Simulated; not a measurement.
Zincblende ZnS under load (space group R3m), PBEsol with spin-orbit coupling, rigid bands. Condition of this run: uniaxial stress along [111] of 2 GPa (compression positive) (the target of the relaxation). Band gap 2.03 eV, N_c = 1.89e18 cm⁻³ and N_v = 1.99e19 cm⁻³ at 300 K, conductivity masses of 0.181 mₑ (electrons) and 0.606 mₑ (holes), both averaged over directions. Under this load holes conduct much more easily along [111] than across it. Take k_BT = 0.02585 eV.

What thermal injection velocity √(2k_BT/πm) do the direction-averaged masses give for a ballistic channel?

1.26e7 cm/s for electrons and 6.91e6 cm/s for holes, a ratio of √(m_h/m_e) = 1.83, for dilute carriers.

What built-in voltage has an abrupt junction with N_A = 1e17 and N_D = 1e17 cm⁻³, all dopants ionised?

V_bi = E_g/e − (k_BT/e) ln(N_c N_v/(N_A N_D)) = 2.03 − 0.02585 × 8.23 = 1.82 V, for the computed gap.

Find the intrinsic carrier density and the intrinsic Fermi level.

n_i = √(N_c N_v) exp(−E_g/2k_BT) = 6.13e18 × exp(−39.26) = 5.5e1 cm⁻³. The level lies (k_BT/2) ln(N_v/N_c) = 30 meV from mid-gap (positive towards the conduction band). Each 0.1 eV added to the gap lowers n_i by a factor of 6.9.

Rigid bands with the computed gap, which PBEsol puts well below the real one, so that the real n_i is far lower and V_bi higher; masses take one relaxation time for all states.
